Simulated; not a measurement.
# A computed series for Mg: thickness series

The reference is Mg in the hcp (Mg type) structure (space group P6_3/mmc, No. 194).

```yaml
crystal:
  lattice:
    - [3.17308, 0.00000, 0.00000]
    - [-1.58654, 2.74797, 0.00000]
    - [0.00000, 0.00000, 5.18247]
  atoms:
    - { symbol: Mg, position: [0.33333, 0.66667, 0.75000] }
    - { symbol: Mg, position: [0.66667, 0.33333, 0.25000] }
```

Cartesian axes are those of the cell as printed.

Free-standing slabs (1 atom(s) a layer) normal to the z axis with 15 Å of vacuum; in-plane cell held at bulk.

Calculations: r2SCAN (PAW, spin-orbit coupling left out).

Notes on the quantities. excess energy per area of both faces: slab less bulk energy over the cell's area: twice a surface energy; uncertain by up to 0.1 J/m².

```json
[
 {"case": "base", "thickness between the outermost nuclei": "–", "excess energy per area of both faces": "–", "shortest interatomic distance": "3.173 Å"},
 {"case": "1 layer", "thickness between the outermost nuclei": "–", "excess energy per area of both faces": "–", "shortest interatomic distance": "3.173 Å"},
 {"case": "2 layers", "thickness between the outermost nuclei": "2.62 Å", "excess energy per area of both faces": "1.30 J/m²", "shortest interatomic distance": "3.173 Å"},
 {"case": "3 layers", "thickness between the outermost nuclei": "5.18 Å", "excess energy per area of both faces": "?", "shortest interatomic distance": "3.173 Å"},
 {"case": "4 layers", "thickness between the outermost nuclei": "7.85 Å", "excess energy per area of both faces": "1.2 J/m²", "shortest interatomic distance": "3.173 Å"},
 {"case": "5 layers", "thickness between the outermost nuclei": "10.39 Å", "excess energy per area of both faces": "1.2 J/m²", "shortest interatomic distance": "3.173 Å"},
 {"case": "6 layers", "thickness between the outermost nuclei": "12.97 Å", "excess energy per area of both faces": "1.2 J/m²", "shortest interatomic distance": "3.167 Å"},
 {"case": "7 layers", "thickness between the outermost nuclei": "15.54 Å", "excess energy per area of both faces": "1.2 J/m²", "shortest interatomic distance": "3.165 Å"}
]
```

Task: One entry is withheld; estimate it.

Result: 
- 3 layers, excess energy per area of both faces: about 1.3 J/m²

Slab and bulk use different k-meshes, which limits the precision of the excess energy. The small differences in the shortest distance are no larger than the forces left after relaxation can cause, so the slightly lower values at 6 and 7 layers should not be read as an effect of thickness. Whether these cells are dynamically stable was not tested.
